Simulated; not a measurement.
Reference: WS₂ (R3m), PBEsol+D3BJ, rigid bands (plane waves, PAW, scalar-relativistic); axes and stresses refer to this cell.

```
CELL_PARAMETERS angstrom
      1.56028     0.90083     5.84071
     -1.56028     0.90083     5.84071
      0.00000    -1.80166     5.84071
ATOMIC_POSITIONS crystal
  W  0.00064 0.00064 0.00064
  S  0.42356 0.42356 0.42356
  S  0.24451 0.24451 0.24451
```

- hole conductivity mass = 0.55 mₑ
- Seebeck coefficient, n-type 1e19 cm⁻³ = -357 μV/K
- Seebeck coefficient, p-type 1e19 cm⁻³ = 229 μV/K

Task: Change: functional r2SCAN on the same cell. What happens to hole conductivity mass, Seebeck coefficient, n-type 1e19 cm⁻³, Seebeck coefficient, p-type 1e19 cm⁻³?

Result: hole conductivity mass shrinks to 0.53 mₑ; Seebeck coefficient, n-type 1e19 cm⁻³ moves little, to -359 μV/K; Seebeck coefficient, p-type 1e19 cm⁻³ falls to 222 μV/K.

Masses are for dilute carriers at 300 K, harmonic means over directions unless an axis is named. Seebeck coefficients are for the stated density at 300 K, with one relaxation time for all states and whether or not that doping can be reached. Spin-orbit coupling is left out unless a row names it; with heavy elements such as W it can change hole values, most where it splits or reorders the top valence bands. 

WS2 (R3m) is not the form stable at room temperature and pressure; it is a metastable, high-pressure, high- or low-temperature or hypothetical form. PBEsol with a dispersion correction tends to overbind, so the cell can be several per cent short, in bad cases over ten, which usually narrows a gap: WS2 (R3m).
